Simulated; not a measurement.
The parent structure is PtSe$_{2}$ in the CdI2 type structure (space group P-3m1, No. 164; a = 3.739 Å, c = 4.629 Å; layered).

Level of theory: PBEsol-D3(BJ) (PAW; 420 eV plane waves; no spin-orbit coupling), earlier PAW set.

Before the change:

The c/a ratio is 1.238. The lattice parameter a is 373.9 pm.

Now apply this change: Os takes the place of Se on all its sites, then cell and atoms are relaxed.

Tabulated Pauling electronegativity and covalent radius: Se 2.55, 1.20 Å; Os 2.20, 1.44 Å.

Q: What happens to the c/a ratio?

A: The c/a ratio increases by 0.087 to 1.325.

Q: What happens to the lattice parameter a?

A: The lattice parameter a decreases by 22.4 pm, from 373.9 pm to 351.5 pm.

This level of theory pulls the layers of PtSe$_{2}$ much closer together than in the real crystal, so the parent's c and c/a are well too small, and the rise in c/a rests on that. No phonon test of stability was made. As relaxed here, Os2Pt is a hypothetical phase, not in the database extracts checked. All final runs are without spin polarisation.
